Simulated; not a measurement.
A short convergence ladder for Li2S (Fm-3m, 3 atoms in the cell)

```yaml
crystal:
  lattice:
    - [0.00000, 2.84570, 2.84570]
    - [2.84570, 0.00000, 2.84570]
    - [2.84570, 2.84570, 0.00000]
  atoms:
    - { symbol: Li, position: [0.25000, 0.25000, 0.25000] }
    - { symbol: Li, position: [0.75000, 0.75000, 0.75000] }
    - { symbol: S, position: [0.00000, 0.00000, 0.00000] }
```

Base method: LDA (PW92), default PAW files made with PBE (plane waves).

Base settings: basis.ecutwfc = 30.9 Ry; kpoints.mp_grid.grid = 8 8 8; hamiltonian.xc = lda; hamiltonian.pseudopotentials = {kind: paw} (the program's default PAW files); scf.occupations.method = fermi_dirac; scf.occupations.width = 0.0007 Ry.

The count of work is k-points × plane waves × bands × iterations; it is no time. Core times come from one kind of shared machine, to one figure; runs under 30 s give none.

**The size of a vacancy's supercell**

On Li₂S (Fm-3m, 6 atoms in the cell), and larger cells.

Steps: 2 x 1 x 1 supercell, one Li atom taken out, nothing relaxed; 2 x 2 x 1 supercell, one Li atom taken out, nothing relaxed; and so on, with the mesh thinned in proportion.

Only quantities that move along the ladder and can be compared are tabulated.

```tsv
atoms	energy of the cell with the vacancy less the whole one (holds the removed atom on the program's zero: only its change counts) (eV)	count of work / last	core time / last (rough)
6	205.380	0.041	–
12	205.380	0.16	–
24	205.387	0.15	–
36	205.423	0.84	0.8
54	205.455	1.6	4
81	205.486	1.0	1
```

Smallest size that holds the energy of the cell with the vacancy less the whole one (holds the removed atom on the program's zero: only its change counts) within 0.05 eV: not settled: the last two steps still differ by 0.031 eV, over half the tolerance, so the ladder does not show it.

On the base run: the starting cell has typed, rounded lattice constants, without a prior relaxation at this level. Its lattice was rescaled by up to half a per cent.

Keys are those of the program.
